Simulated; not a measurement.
We look at the formation energy of the neutral H_O in Al2O3 (corundum, R-3c). Reaction: 16 Al2O3 (corundum) + 1/2 H2 (gas) → cell A + 1/2 O2 (gas).

Cell A: a supercell of 80 sites of Al2O3 (corundum, R-3c) with H on an O site (2 Al at 1.91 Å); an odd number of electrons; spin state with PBE: net moment 1.0 μB a cell, k-point mesh 3×3×3.
```yaml
crystal:
  lattice:
    - [10.36226, -0.00087, -0.00059]
    - [5.89985, 8.51870, -0.00059]
    - [5.89985, 3.09025, 7.93843]
  atoms:
    - { symbol: Al, position: [0.07394, 0.07447, 0.07372] }
    - { symbol: Al, position: [0.42585, 0.41700, 0.42805] }
    - { symbol: Al, position: [0.17474, 0.17967, 0.17377] }
    - { symbol: Al, position: [0.32133, 0.32252, 0.32434] }
    - { symbol: O, position: [0.47120, 0.27780, 0.12510] }
    - { symbol: O, position: [0.02695, 0.22458, 0.37354] }
    - { symbol: O, position: [0.12383, 0.47243, 0.27682] }
    - { symbol: O, position: [0.37381, 0.03103, 0.22101] }
    - { symbol: O, position: [0.27782, 0.12500, 0.47218] }
    - { symbol: O, position: [0.22149, 0.37748, 0.02521] }
    - { symbol: Al, position: [0.07057, 0.07935, 0.57394] }
    - { symbol: Al, position: [0.42563, 0.42597, 0.92605] }
    - { symbol: Al, position: [0.17606, 0.17065, 0.67943] }
    - { symbol: Al, position: [0.32429, 0.32579, 0.82053] }
    - { symbol: O, position: [0.47421, 0.27270, 0.62673] }
    - { symbol: O, position: [0.02770, 0.22210, 0.87545] }
    - { symbol: O, position: [0.12770, 0.47443, 0.77182] }
    - { symbol: O, position: [0.37646, 0.02542, 0.72305] }
    - { symbol: O, position: [0.27813, 0.12643, 0.97046] }
    - { symbol: O, position: [0.21775, 0.36597, 0.52922] }
    - { symbol: Al, position: [0.07290, 0.57472, 0.07403] }
    - { symbol: Al, position: [0.42566, 0.92748, 0.42867] }
    - { symbol: Al, position: [0.17682, 0.67545, 0.17610] }
    - { symbol: Al, position: [0.32195, 0.83300, 0.32415] }
    - { symbol: O, position: [0.47082, 0.77806, 0.12697] }
    - { symbol: O, position: [0.03382, 0.71948, 0.37567] }
    - { symbol: O, position: [0.12327, 0.97730, 0.27579] }
    - { symbol: O, position: [0.37487, 0.52587, 0.22133] }
    - { symbol: H, position: [0.28387, 0.62500, 0.46613] }
    - { symbol: O, position: [0.22241, 0.87442, 0.02913] }
    - { symbol: Al, position: [0.07779, 0.56319, 0.57498] }
    - { symbol: Al, position: [0.42622, 0.92553, 0.92723] }
    - { symbol: Al, position: [0.17502, 0.68681, 0.67221] }
    - { symbol: Al, position: [0.32458, 0.82297, 0.82529] }
    - { symbol: O, position: [0.47318, 0.77757, 0.62617] }
    - { symbol: O, position: [0.02743, 0.72325, 0.87504] }
    - { symbol: O, position: [0.12382, 0.97252, 0.78156] }
    - { symbol: O, position: [0.37433, 0.53052, 0.71618] }
    - { symbol: O, position: [0.27782, 0.62518, 0.97089] }
    - { symbol: O, position: [0.22078, 0.88403, 0.53225] }
    - { symbol: Al, position: [0.57343, 0.07458, 0.07380] }
    - { symbol: Al, position: [0.92471, 0.42703, 0.42542] }
    - { symbol: Al, position: [0.67620, 0.17542, 0.17657] }
    - { symbol: Al, position: [0.82277, 0.32447, 0.32378] }
    - { symbol: O, position: [0.97124, 0.28084, 0.12321] }
    - { symbol: O, position: [0.52899, 0.21897, 0.37619] }
    - { symbol: O, position: [0.62303, 0.47194, 0.27918] }
    - { symbol: O, position: [0.87581, 0.02671, 0.22236] }
    - { symbol: O, position: [0.77954, 0.12357, 0.47187] }
    - { symbol: O, position: [0.72151, 0.37449, 0.02869] }
    - { symbol: Al, position: [0.57623, 0.07033, 0.57526] }
    - { symbol: Al, position: [0.92595, 0.42708, 0.92506] }
    - { symbol: Al, position: [0.67628, 0.17553, 0.67606] }
    - { symbol: Al, position: [0.82301, 0.32355, 0.82465] }
    - { symbol: O, position: [0.96844, 0.27748, 0.62618] }
    - { symbol: O, position: [0.52764, 0.22329, 0.87419] }
    - { symbol: O, position: [0.62414, 0.47185, 0.77812] }
    - { symbol: O, position: [0.87455, 0.02790, 0.72230] }
    - { symbol: O, position: [0.77732, 0.12500, 0.97268] }
    - { symbol: O, position: [0.72087, 0.37558, 0.52759] }
    - { symbol: Al, position: [0.57306, 0.57293, 0.07592] }
    - { symbol: Al, position: [0.92947, 0.92421, 0.42571] }
    - { symbol: Al, position: [0.67408, 0.67707, 0.17694] }
    - { symbol: Al, position: [0.82395, 0.82403, 0.32437] }
    - { symbol: O, position: [0.97188, 0.77815, 0.12586] }
    - { symbol: O, position: [0.52867, 0.72413, 0.37513] }
    - { symbol: O, position: [0.62490, 0.97220, 0.27880] }
    - { symbol: O, position: [0.87348, 0.52961, 0.22151] }
    - { symbol: O, position: [0.77911, 0.62482, 0.47218] }
    - { symbol: O, position: [0.72131, 0.87551, 0.02849] }
    - { symbol: Al, position: [0.57390, 0.57455, 0.57318] }
    - { symbol: Al, position: [0.92535, 0.92645, 0.92699] }
    - { symbol: Al, position: [0.67597, 0.67528, 0.67710] }
    - { symbol: Al, position: [0.82494, 0.82292, 0.82405] }
    - { symbol: O, position: [0.97818, 0.77557, 0.62230] }
    - { symbol: O, position: [0.52849, 0.72039, 0.87652] }
    - { symbol: O, position: [0.62679, 0.96916, 0.77876] }
    - { symbol: O, position: [0.87496, 0.52675, 0.72257] }
    - { symbol: O, position: [0.77827, 0.62500, 0.97173] }
    - { symbol: O, position: [0.72479, 0.87252, 0.52851] }
```

Reference: Al2O3 (corundum, R-3c), 80 atoms in the cell, the relaxed perfect crystal repeated, atoms not moved again, k-point mesh 3×3×3 on the run's own vectors.

Reference: an isolated O2 molecule (triplet) in a box of 11 × 11 × 13 Å.

Reference: an isolated H2 molecule (singlet) in a box of 11 × 11 × 13 Å.

All numbers come from an electronic-structure code, plane waves with PAW, the program's default PAW set, cutoff 420 eV. The structures are at rest with PBE, within the held lattices; other levels are single points on them. HSE06 runs on coarser k-point meshes, mended by the PBE difference between the two meshes. Neutral cells; Fermi-Dirac smearing of at most 0.05 eV in the solids, energies taken to zero width. The lattices are those relaxed with PBE, so at other levels the solids can be strained, which adds to the spread. Larger cells are relaxed from a start prepared with the learned potential CHGNet, on a coarser mesh till forces fall under 0.03 eV/Å, which some starts already meet. A dispersion term (D3(BJ), or D4 for r2SCAN) was computed beside these levels and is taken off wherever the name lacks it. The PAW files were made for PBE and serve at the other functionals too. Space groups of crystals are read within 0.01 Å. No zero-point or thermal terms. Cells are local rest points, mostly with their start's symmetry. Spin states are those reached from the starting moments, not proven ground states. No correction for cell size. Mesh and cell size may move defect energies by 0.1 eV or more. The value holds for the reservoirs listed; other chemical potentials shift it. Cell A has symmetry C2 within 0.02 Å and got no random move, so less symmetric positions, which may lie lower, weren't tried.

Problem. What is the computed value (HSE06)?

Solution. 8.42 eV, for 16 Al2O3 (corundum) + 1/2 H2 (gas) → cell A + 1/2 O2 (gas).

Problem. How does the value move with the functional?

Solution. 
```csv
Level,value (eV),less HSE06
PBE,8.03,-0.39
```

The levels shown span 0.39 eV, from PBE (8.03) to HSE06 (8.42).
